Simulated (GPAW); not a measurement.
# Several settings converged on a (001) slab of Ru (cut from a parent of space group no. 194; 4 atoms in the cell)

```xyz
4
Lattice="2.7019 0.0000 0.0000 -1.3509 2.3399 0.0000 0.0000 0.0000 20.4007" Properties=species:S:1:pos:R:3 pbc="T T T"
Ru     1.3509     0.7800     7.0000
Ru     0.0000     1.5599     9.1336
Ru     1.3509     0.7800    11.2672
Ru     0.0000     1.5599    13.4007
```

Base method: PBE, real-space grid, GPAW PAW datasets PBE (gpaw-data 1.0.1) (GPAW).

Base settings: mode = fd; h = 0.18 Å; xc = PBE; kpts = 6 6 1; mesh shift (steps) = 0 0 0; occupations.name = fermi-dirac; occupations.width = 0.1 eV; nbands = -12; convergence.density = 1e-05 e/electron; symmetry.symmorphic = false.

Core times come from one kind of shared machine, to one figure; runs under 30 s give none.

**The vacuum**

The mesh stays at the base's, so the ladder's end is converged at best in this setting alone.

Only quantities that move along the ladder and can be compared are tabulated.

| vacuum between outermost atoms (Å) | free energy less the last step's (meV/atom) | largest difference of a force vector from the last step's (eV/Å) | core time / last (rough) |
|---|---|---|---|
| 3.0 | -311.47 | 1.465 | 0.3 |
| 5.0 | -2.27 | 0.005 | 0.5 |
| 14.0 | 0.30 | 0.019 | 0.7 |
| 30.0 | 0.00 | 0.000 | 1 |

The real-space grid is refitted to each cell's length, so its spacing and the atoms' places on it shift slightly with the vacuum. The small differences from 5.0 Å on can come from that rather than from the vacuum itself.

Smallest vacuum between outermost atoms (Å) that holds the forces within 0.01 eV/Å: not settled: the last two steps still differ by 0.019 eV/Å, over half the tolerance, so the ladder does not show it.

**The k-point mesh**

Only quantities that move along the ladder and can be compared are tabulated.

| kpts | free energy less the last step's (meV/atom) | largest difference of a force vector from the last step's (eV/Å) | core time / last (rough) |
|---|---|---|---|
| 3 3 1 | 654.17 | 0.864 | 0.1 |
| 5 5 1 | -59.42 | 0.161 | 0.2 |
| 6 6 1 | 13.88 | 0.146 | 0.4 |
| 12 12 1 | 0.00 | 0.000 | 1 |

Coarsest kpts that holds the free energy within 5 meV/atom: not settled: the last two steps still differ by 14 meV/atom, over half the tolerance, so the ladder does not show it.

Coarsest kpts that holds the forces within 0.02 eV/Å: not settled: the last two steps still differ by 0.15 eV/Å, over half the tolerance, so the ladder does not show it.

**The real-space grid spacing**

Here h is the spacing asked for. The code rounds the number of grid points along each axis, so the true spacing differs somewhat and need not shrink evenly along the ladder.

The mesh stays at the base's, so the ladder's end is converged at best in this setting alone.

Only quantities that move along the ladder and can be compared are tabulated.

```tsv
h	free energy less the last step's (meV/atom)	largest difference of a force vector from the last step's (eV/Å)	core time / last (rough)
0.255 Å	-351.42	0.073	0.07
0.215 Å	-43.35	0.055	0.1
0.18 Å	-36.61	0.019	0.2
0.127 Å	0.00	0.000	1
```

Coarsest h that holds the forces within 0.01 eV/Å: not settled: the last two steps still differ by 0.019 eV/Å, over half the tolerance, so the ladder does not show it.

Coarsest h that holds the free energy within 5 meV/atom: not settled: the last two steps still differ by 37 meV/atom, over half the tolerance, so the ladder does not show it.

On the base run: the starting cell has typed, rounded lattice constants, without a prior relaxation at this level. The slab is cut from that crystal, and its faces are unrelaxed. Its lattice was rescaled by up to half a per cent. Spin polarisation is off. Without a gap this mesh is coarse (it stands for a supercell whose shortest in-plane vector is 16 Å).
